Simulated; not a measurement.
## Rutile ZnF2

Level of theory: rVV10 (plane waves, PAW).

Run with plane-wave cutoff 500 eV, 8×8×10 k mesh (along the axes of the cell as run), gaussian smearing 0.02 eV, scalar-relativistic PAW data made under PBE.

Cell: relaxed at this level.

```json
{
 "volume_per_atom": "12.05 Å³/atom",
 "lattice_parameter_a": "4.764 Å",
 "c axis length": "3.187 Å",
 "band_gap": "3.22 eV (on the SCF k mesh)"
}
```

Measured, for comparison: band gap 7.5 ± 0.5 eV (temperature not stated, midpoint of the printed range; as tabulated in Kurzydłowski et al. (2020), arXiv:1912.01850); lattice constant a 4.704 Å, lattice parameter c 3.134 Å (room temperature, not corrected to a static lattice; as tabulated in Kurzydłowski et al. (2020), arXiv:1912.01850). Computed (rounded) less measured: band gap not scored (a reference that its source doubts or gives as a wide range), lattice constant a +1.3 %, lattice parameter c +1.7 %.

The result took roughly 40 core-seconds.

The program is a code for electronic structure.
